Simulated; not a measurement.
Unnamed-code run on YB₂ (P6/mmm, 3 atoms in the cell): self-consistent single point.

Level of theory: LDA (PW92), PAW files made with PBE (plane waves; the unnamed code).

```
CELL_PARAMETERS angstrom
      3.30084     0.00000     0.00000
     -1.65042     2.85861     0.00000
      0.00000     0.00000     3.86250
ATOMIC_POSITIONS crystal
  Y  0.00000 0.00000 0.00000
  B  0.33333 0.66667 0.50000
  B  0.66667 0.33333 0.50000
```

Reference input (self-consistent single point, DFT, PBEsol, plane waves, PAW files made with PBE): basis.ecutwfc = 420 eV; kpoints.mp_grid.grid = 8 8 6; hamiltonian.xc = pbesol; hamiltonian.pseudopotentials = {kind: paw} (the program's default PAW files); scf.occupations.method = fermi_dirac; scf.occupations.width = 0.1 eV. This run's input differs from it in these lines:

Unnamed-code input:
```diff
@@ -15,3 +15,3 @@
 hamiltonian:
-  xc: pbesol
+  xc: lda
   pseudopotentials: { paw: { folder: ./paw }, kind: paw }
```

Log, with long lists cut:

```
SCF iter   1: F=—  HF=-4047.358109 eV  |F-HF|=—  |Δ(HF+E_count)|=         —  Δρ=4.27e-2  dr2=1.21e0  ethr=3.10e-3  ⟨swp⟩=4.8  Hψ=2514  notcnv=0
all-band conjugate gradients solve this SCF's bands
preconditioner: auto → none
SCF iter   2: F=—  HF=-4047.110689 eV  |F-HF|=—  |Δ(HF+E_count)|=   2.47e-1  Δρ=2.33e-2  dr2=3.33e-1  ethr=3.10e-3  ⟨swp⟩=1.9  Hψ=956  notcnv=0
SCF iter   3: F=—  HF=-4047.014829 eV  |F-HF|=—  |Δ(HF+E_count)|=   9.59e-2  Δρ=1.60e-3  dr2=9.26e-4  ethr=1.96e-3  ⟨swp⟩=2.0  Hψ=851  notcnv=0
SCF iter   4: F=—  HF=-4047.014823 eV  |F-HF|=—  |Δ(HF+E_count)|=   6.79e-6  Δρ=4.58e-4  dr2=1.14e-4  ethr=5.44e-6  ⟨swp⟩=2.1  Hψ=1079  notcnv=0
SCF iter   5: F=—  HF=-4047.014798 eV  |F-HF|=—  |Δ(HF+E_count)|=   2.45e-5  Δρ=6.61e-5  dr2=1.06e-6  ethr=6.69e-7  ⟨swp⟩=2.1  Hψ=779  notcnv=0
SCF iter   6: F=—  HF=-4047.014799 eV  |F-HF|=—  |Δ(HF+E_count)|=   3.81e-7  Δρ=2.21e-5  dr2=4.83e-7  ethr=5.88e-10  ⟨swp⟩=6.3  Hψ=2519  notcnv=0
SCF iter   7: F=-4047.014798 eV  HF=-4047.014798 eV  |F-HF|=4.51e-9  |Δ(HF+E_count)|=   1.35e-7  Δρ=3.00e-6  dr2=5.82e-9  ethr=5.88e-10  ⟨swp⟩=3.0  Hψ=1858  notcnv=0
SCF 1 converged in 7 iterations: F = -4047.014798 eV  dr2 = 5.82e-9
Free energy (F): -4047.014798 eV
Internal energy: -4046.984709 eV  (E = F + TS)
E sigma→0 (E₀):  -4046.999753 eV
Entropy (-TS):   -0.030090 eV (-10.030 meV/atom)
Fermi energy:    11.669765 eV
--- Forces (eV/Å), atoms counted from 1 ---
  atom   1  Y     -0.00000000     0.00000000     0.00000000
   [... zero for the other atoms too ...]
--- Stress (GPa, compression-positive) ---
       -8.409908       0.000000      -0.000000
       -0.000000      -8.409908       0.000000
       -0.000000       0.000000      -7.718907
  P = ⅓ Tr σ = -8.1796 GPa (-81.796 kbar)
  The stress holds the Pulay correction. Without it, at fixed plane waves, as pw.x and ABINIT print it: P = -8.2616 GPa
```

The run converged in 7 iterations. Against the reference run the pressure goes from -4.45 to -8.18 GPa.

The starting cell comes from a database of computed structures (which also holds hypothetical and non-ambient phases and stackings), without a prior relaxation at this level. With a pressure of about -8 GPa the cell is away from its equilibrium volume at this level. The unnamed code's pressure includes its estimate of the finite-basis (Pulay) stress.
